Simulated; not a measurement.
Structure of amorphous Si40O20 (periodic cell):

```
OSi2
1.0
   11.07250     0.10960    -0.11524
    0.10960     8.95116    -0.52264
   -0.11524    -0.52264    10.96270
Si O
40 20
Cartesian
  4.01401   8.00575   0.47084
  5.13288   4.08119   5.61991
 10.40340   3.50151   4.22090
  0.63032   6.85440   8.32123
  2.68202   6.08867   2.72715
  4.67562   3.90720   2.01099
  4.32514   5.36571   7.42098
  4.25015   3.08002   8.30972
  8.63698   2.43337   5.41752
  3.72672   0.23130   6.17069
  8.12340   8.06275   9.18232
  9.13261   5.44649   3.90162
  9.63453   7.51000   2.93964
  8.44382   6.04780   6.10283
  6.62889   1.17218   9.73958
  2.27969   6.27986   6.76061
  0.26361   8.59423   4.16873
  6.91733   1.98372   3.74207
  9.66057   7.73746   7.38136
  7.80878   7.95963   4.61031
  6.97784   0.85757   7.16199
  6.61929   6.07862  -0.40815
  6.29706   4.27932   3.59511
  7.27474   3.91200   6.72154
  2.30325   7.45612   4.73208
  6.50009   3.51329   8.95854
 10.41338   4.84782   8.27270
  3.25653   3.54895  10.37902
  5.81544   0.50172   5.15172
  5.27209   7.12556   8.54560
  1.07640   8.18456  10.17949
 10.07854   7.34561   0.60988
  0.89426   1.72308   3.69134
  9.44936   0.31681   6.16623
  4.69801   0.38797   8.40066
  5.60094   1.65768   1.79807
  1.50370   4.08504   6.50827
  0.82425   4.89318   0.66110
  3.17922   2.53712   5.80121
  1.20645   2.49361   0.63606
  1.12339   1.72539   2.06931
  4.84364   6.67697  10.27319
  1.97080   4.63429  10.55071
  0.52355   0.83631  10.52973
  1.20387   5.69084   2.07251
  2.78260   8.63960  -0.36041
  2.79064   2.72659   0.21882
  3.55681   7.00060   1.65625
  8.94627   8.01856  -0.37880
  3.37004   4.58279   2.80215
  7.61855   5.20297   3.20592
  4.62989   4.52875   0.45096
  4.81491   0.21341   1.67054
  6.91990   6.78559   9.08058
  6.48164   1.89091   0.42568
  0.49192   3.66673   7.79807
 10.47918   5.76734   0.10943
  0.43295   4.23159   5.26108
  0.37158   8.11424   0.51536
  2.34993   2.13149   4.33758
```

Methods: PBE, scalar-relativistic without spin-orbit coupling; r2SCAN, scalar-relativistic without spin-orbit coupling; HSE06, scalar-relativistic without spin-orbit coupling. Neutral PBE cell, which sets geometry, pressure and energy: sampling: a 2×2×2 Γ-centred mesh; Fermi-Dirac width 0.02 eV; no spin polarisation. The usual formal charges leave 120 electrons over, so the level spacing at the Fermi energy parts defect or band states and needn't be the band gap. Exact exchange is cut at the faces of this 9 Å cell, which leaves hybrid gaps a finite-size error.

It comes from a melt-quench run on a machine-learned potential (CHGNet), relaxed afterwards by DFT. O atoms were pushed apart during the dynamics, to hinder bonds among them. The hot cell started wider than the set density and was brought back towards it in steps. It is the lowest in DFT energy of 2 quenches. It is a model cell: composition and starting density were chosen by hand, and all elements were melted together. No dispersion term was used. Cooling ran many orders faster than in experiment, which tends to leave more defects and strain. A cell of this size samples the disorder only roughly. Volume and shape were free in the relaxation. Cycles of charging lowered its energy after that relaxation.

**Question.** Give the pressure, the energy against reference phases and the spacing of the highest filled and lowest empty levels.

**Answer.** 
The pressure on a 2×2×2 Γ-centred mesh is -0.28 GPa, the largest force and stress component on that mesh (the relaxation ran on the zone centre alone) comes out as 0.50 eV/Å and 1.2 GPa and the energy relative to alpha cristobalite + silicon (lowest mix at this level among the phases computed, not always the ambient ones) comes out as 0.410 eV/atom. The level spacing at the Fermi energy on a 2×2×2 Γ-centred mesh (PBE) comes out as 0.12 eV and the level spacing at the Fermi energy at the zone centre (PBE) is 0.78 eV. The level spacing at the Fermi energy at the zone centre (r2SCAN) is 0.89 eV. The level spacing at the Fermi energy at the zone centre (HSE06) comes out as 1.26 eV and the distance between the nearest levels spread over more than a fifth of the atoms or a third of the atoms of their main element (six at least) (PBE, zone centre) is 0.78 eV.

**Question.** At PBE and the zone centre, how localised are the states just below and above the Fermi level (participation number: the atoms over which a state spreads)?

**Answer.** The highest filled state is spread over 22.8 atoms' worth, largest on Si21, with weights by element (charge in smoothed Voronoi cells) Si 0.92, O 0.08. The lowest empty state is spread over 12.2 atoms' worth, largest on Si21, with weights by element (charge in smoothed Voronoi cells) Si 0.92, O 0.08.

The spacing of 0.12 eV on the 2×2×2 mesh is smaller than the bands' dispersion over that mesh, so it is a value of this cell and mesh.

Cut-offs for bonds: Si-Si 2.60 Å, Si-O 2.16 Å, O-O 1.58 Å. Two cations that share two anions don't count as bonded, nor two that share one unless they lie closer than Si-Si 2.38 Å.

Added carriers, by PBE, scalar-relativistic without spin-orbit coupling on the zone centre alone. Charged cells keep the cell fixed and stand in a uniform background, with no image correction, at a width of 0.01 eV; where the count is odd the moment is locked at 1 μB, unless the neutral cell bore moments. Each starts from the undistorted neutral geometry alone. Forces at that geometry reach 0.50 eV/Å on the 2×2×2 mesh, so relaxation energies as small as those below hold for zone-centre sampling only and may change on a denser mesh. PBE's self-interaction favours spread-out carriers, so it can miss traps that a hybrid finds.

**Question.** What happens at PBE when the cell takes an extra electron and the atoms relax?

**Answer.** Relaxation lowers the charged cell by 0.14 eV. The largest moves are Si21 0.31 Å, Si13 0.09 Å, Si35 0.08 Å, Si34 0.06 Å. The level that holds the added charge spreads over 12.0 atoms' worth, most on Si21 (weight 0.23): a partly localised carrier. No bond crosses its cut-off with a change of over 0.15 Å. Made neutral again at that geometry, the cell lies +0.16 eV from the neutral start (a closed shell was imposed there, with levels 0.54 eV apart, so this is an upper bound).

**Question.** What happens at PBE when the cell takes a hole and the atoms relax?

**Answer.** Relaxation lowers the charged cell by 0.08 eV. The largest moves are Si21 0.13 Å, Si35 0.09 Å, Si29 0.07 Å, Si26 0.07 Å. The level that was emptied spreads over 22.0 atoms' worth, most on Si21 (weight 0.10): a carrier spread over the cell. No bond crosses its cut-off with a change of over 0.15 Å. Made neutral again at that geometry, the cell lies +0.08 eV from the neutral start.

Ahead of the cycles of charging, a PBE run started with 1 μB on atoms that lack a bond or may hold spare charge lost its moments; other starts weren't tried.
